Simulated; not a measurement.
Consider ZrS2 in the CdI2 type structure (space group P-3m1, No. 164; a = 3.5781 Å, c = 5.5398 Å; layered, stacked along the Cartesian z axis). Axes: x lies along a and z along c of the hexagonal cell.

It is then changed as follows: uniaxial strain ε_yy = −2.11 %, all other strain components held at zero; the atoms relax in the strained cell.

Levels (PAW): PBEsol-D3(BJ) (420 eV, spin-orbit coupling left out); r2SCAN (500 eV, without spin-orbit coupling); HSE06 (420 eV, spin-orbit coupling left out).

At the geometry relaxed with PBEsol-D3(BJ), these levels gave the following band gaps, in shuffled order: (a) 0.15 eV, (b) 0.92 eV, (c) 0.51 eV.

### Question
Match each gap to its level.

### Answer
(a) PBEsol-D3(BJ); (b) HSE06; (c) r2SCAN.

Single points use the geometry relaxed with PBEsol-D3(BJ). HSE06 gaps are upper bounds (no full band path). Whether these cells are dynamically stable was not tested. A zero or small gap of ZrS2 can be the functional's error rather than a property of the material.
